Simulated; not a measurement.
Consider TaC in the rock salt structure (space group Fm-3m, No. 225; relaxed with 0.1 eV smearing).

```yaml
crystal:
  lattice:
    - [0.00000, 2.23793, 2.23793]
    - [2.23793, 0.00000, 2.23793]
    - [2.23793, 2.23793, 0.00000]
  atoms:
    - { symbol: C, position: [0.00000, 0.00000, 0.00000] }
    - { symbol: Ta, position: [0.50000, 0.50000, 0.50000] }
```

Cartesian axes are those of the cell as printed.

Level of theory: Kohn–Sham DFT with the PBE functional, run with PAW and 420 eV plane waves, no SOC.

One change was made to it. Results:

```json
[
 {"quantity": "space group", "base": "Fm-3m (No. 225)", "after": "Immm (No. 71)"},
 {"quantity": "energy relative to the base (free energy F)", "base": "0 meV/atom", "after": "+11 meV/atom"},
 {"quantity": "volume per atom", "base": "11.21 Å³", "after": "11.20 Å³"}
]
```

Question: Which of these changes matches the shifts?
(A) tensor shear ε_xy = −2.13 %
(B) biaxial strain −0.66 %, plane normal [001], out-of-plane cell relaxed
(C) uniaxial strain ε_zz = −4.29 %

Answer: A, tensor shear ε_xy = −2.13 %. For comparison, the energy relative to the base in the other runs: biaxial strain −0.66 %, plane normal [001] gives +2.5 meV/atom; uniaxial strain ε_zz = −4.29 % gives +55 meV/atom.

Relaxations keep the symmetry of their start, so a distortion to a lower symmetry or another phase is not found.
